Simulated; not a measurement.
The reference is MgB₂ (space group P6/mmm, No. 191; a = 3.0687 Å, c = 3.5118 Å; relaxed with 0.1 eV smearing).

Structures relaxed with r2SCAN/PAW, scalar-relativistic without spin-orbit coupling.

Base:

Simulated powder pattern, Cu Kα1, λ = 1.54056 Å (kinematic, ideal powder, no thermal factors, no anomalous dispersion; the 14 strongest lines at most, above 2 %, up to 2θ = 90°):

| 2θ (°) | I/Imax (%) | hkl |
|---|---|---|
| 25.34 | 3.5 | (001) |
| 33.70 | 27 | (100) |
| 42.63 | 100 | (101) |
| 52.04 | 13 | (002) |
| 60.27 | 24 | (110) |
| 63.44 | 9.4 | (102) |
| 66.44 | 3.3 | (111) |
| 70.86 | 3.2 | (200) |
| 76.60 | 15 | (201) |
| 83.62 | 18 | (112) |

Perturbation: the cell is scaled by 1.0479 in all directions; the atoms relax in the strained cell.

Predict the new powder pattern.


Simulated powder pattern, Cu Kα1, λ = 1.54056 Å (kinematic, ideal powder, no thermal factors, no anomalous dispersion; the 14 strongest lines at most, above 2 %, up to 2θ = 90°):

| 2θ (°) | d (Å) | I/Imax (%) | hkl |
|---|---|---|---|
| 24.16 | 3.680 | 3.2 | (001) |
| 32.11 | 2.785 | 26 | (100) |
| 40.59 | 2.221 | 100 | (101) |
| 49.50 | 1.840 | 13 | (002) |
| 57.25 | 1.608 | 24 | (110) |
| 60.23 | 1.535 | 9.6 | (102) |
| 63.04 | 1.473 | 3.4 | (111) |
| 67.17 | 1.392 | 3.3 | (200) |
| 72.52 | 1.302 | 15 | (201) |
| 79.02 | 1.211 | 18 | (112) |
| 86.65 | 1.123 | 9.3 | (103) |
| 87.85 | 1.110 | 2.8 | (202) |

The indices refer to the base's conventional cell; one index is shown for lines that coincide.

Stability against distortions was not tested. The final runs are not spin-polarised.
